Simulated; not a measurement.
The parent structure is KCl in the rock salt structure (space group Fm-3m, No. 225; a = 6.3814 Å). Axes: x, y, z lie along the cube axes.

Computed with PBE (PAW, no spin-orbit coupling).

The change: compressive biaxial strain of 1.00 % in the plane normal to [001], as in epitaxy on a mismatched substrate; the out-of-plane cell vector and the atoms relax.

### Question
Estimate the effect on the in-plane stress and energy relative to the base.

### Answer
The mean in-plane stress (compression positive) comes out as +0.4 GPa; the energy increases by 0.9 meV/atom.

Whether these cells are dynamically stable was not tested.
